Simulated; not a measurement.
## Amorphous germanium telluride (Ge$_{30}$Te$_{30}$)

It comes from a melt-quench run on a machine-learned potential (CHGNet), relaxed afterwards by DFT. The hot cell started wider than the set density and was brought back towards it in steps. It is the lowest in DFT energy of 4 quenches. It is a model cell: composition and starting density were chosen by hand, and all elements were melted together. The geometry includes D3(BJ) dispersion.

Computed with PBE-D3(BJ), scalar-relativistic without spin-orbit coupling, PAW (unnamed code default set, large-core Te) (plane waves to 420 eV). Geometry, pressure, stress and energy are those of the PBE run. Its sampling: a 2×2×2 Γ-centred mesh; Fermi-Dirac width 0.05 eV; no spin polarisation. The levels at the Fermi energy are partly filled. A closed spacing in one fast-quenched cell at PBE doesn't show the material to be a metal.

```json
{
  "number_of_atoms_in_the_cell": "60",
  "Density (volume relaxed, with D3(BJ))": "5.80 g/cm^3",
  "volume_per_atom": "28.68 Å³",
  "Pressure on a 2×2×2 Γ-centred mesh": "0.12 GPa",
  "Largest force and stress component on that mesh (the relaxation ran on one k-point at (1/4, 1/4, 1/4))": "0.21 eV/Å and 0.2 GPa",
  "Energy relative to rhombohedral GeTe (lowest mix at this level among the phases computed, not always the ambient ones)": "0.165 eV/atom",
  "Gap on a 2×2×2 Γ-centred mesh (PBE)": "within the smearing (under twice its width)"
}
```

Neighbours within Ge-Ge 2.85 Å, Ge-Te 3.18 Å, Te-Te 3.31 Å count as bonded.

* **Mean coordination of Ge**: 3.77 (12 with 3, 14 with 4, 3 with 5, 1 with 6)
* **Mean coordination of Te**: 3.17 (2 with 2, 21 with 3, 7 with 4)
* **Mean Ge-Te bond**: 2.841 Å (spread 0.124 Å, 95 counted)
* **Mean Ge-Ge bond**: 2.648 Å (spread 0.079 Å, 9 counted)

Its density started from a set value of 5.70 g/cm³. The simulated quench (nominally 13 K/ps over its main leg) is rapid and tends to freeze in more defects than a deposited or slowly cooled glass has. Values belong to this one cell and scatter from quench to quench. Volume and shape were free in the relaxation. On a 2×2×2 Γ-centred mesh force components of up to 0.21 eV/Å stay, since the relaxation ran on one k-point at (1/4, 1/4, 1/4).
